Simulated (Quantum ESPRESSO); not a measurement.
Parameter sweep on the (110) slab of TiAl (cut from a parent of space group no. 123; 8 atoms in the cell)

```
CELL_PARAMETERS angstrom
      4.14450     0.00000     0.00000
      0.00000     4.05132     0.00000
      0.00000     0.00000    17.96250
ATOMIC_POSITIONS crystal
  Ti 0.50000 0.25000 0.33403
  Ti 0.50000 0.75000 0.44468
  Ti 0.50000 0.25000 0.55532
  Ti 0.50000 0.75000 0.66597
  Al 0.00000 0.75000 0.33403
  Al 0.00000 0.25000 0.44468
  Al 0.00000 0.75000 0.55532
  Al 0.00000 0.25000 0.66597
```

Base run A: LDA (PW92), PseudoDojo standard norm-conserving (LDA) pseudopotentials (Quantum ESPRESSO 7.5), self-consistent single point.

Its settings: ecutwfc = 85 Ry; occupations = smearing; smearing = fd; degauss = 0.0073499 Ry; potentials = {Ti: Ti.upf, Al: Al.upf}; K_POINTS = automatic 4 5 1 0 0 0; conv_thr = 1e-10 Ry; mixing_beta = 0.4.

The starting cell comes from a database of computed structures (which also holds hypothetical and non-ambient phases and stackings), without a prior relaxation at this level. The slab is cut from that crystal, and its faces are unrelaxed. Its lattice was rescaled in the plane by a random factor within 2.5 % of one. Spin polarisation is off. Without a gap this mesh is coarse (it stands for a supercell whose shortest in-plane vector is 17 Å).

ΔF is the free energy per atom less that of run A. 

Run A gave: largest force (eV/Å) 0.942; k-points 9.

Runs:
- B: K_POINTS = automatic 4 4 1 0 0 0
- C: K_POINTS = automatic 4 4 1 1 1 0
- D: K_POINTS = automatic 5 5 1 0 0 0
- E: K_POINTS = automatic 5 5 1 1 1 0
- F: K_POINTS = automatic 6 6 1 0 0 0
- G: K_POINTS = automatic 6 6 1 1 1 0
- H: K_POINTS = automatic 7 7 1 1 1 0
- I: K_POINTS = automatic 4 5 1 1 0 0

**Question.** What does run F change against A?

**Answer.** The free energy goes down by 2.5 meV/atom and the largest force hardly changes (0.942 to 0.948 eV/Å).

```json
[
 {"run": "A", "ΔF (meV/atom)": "0.00", "largest force (eV/Å)": "0.942", "k-points": "9"},
 {"run": "B", "ΔF (meV/atom)": "0.61", "largest force (eV/Å)": "0.970", "k-points": "9"},
 {"run": "C", "ΔF (meV/atom)": "-0.94", "largest force (eV/Å)": "0.911", "k-points": "4"},
 {"run": "D", "ΔF (meV/atom)": "-1.58", "largest force (eV/Å)": "0.933", "k-points": "9"},
 {"run": "E", "ΔF (meV/atom)": "-1.58", "largest force (eV/Å)": "0.950", "k-points": "9"},
 {"run": "F", "ΔF (meV/atom)": "-2.5", "largest force (eV/Å)": "0.948", "k-points": "16"},
 {"run": "G", "ΔF (meV/atom)": "-1.36", "largest force (eV/Å)": "0.935", "k-points": "9"},
 {"run": "H", "ΔF (meV/atom)": "-2.1", "largest force (eV/Å)": "0.942", "k-points": "16"},
 {"run": "I", "ΔF (meV/atom)": "-3.1", "largest force (eV/Å)": "0.910", "k-points": "6"}
]
```
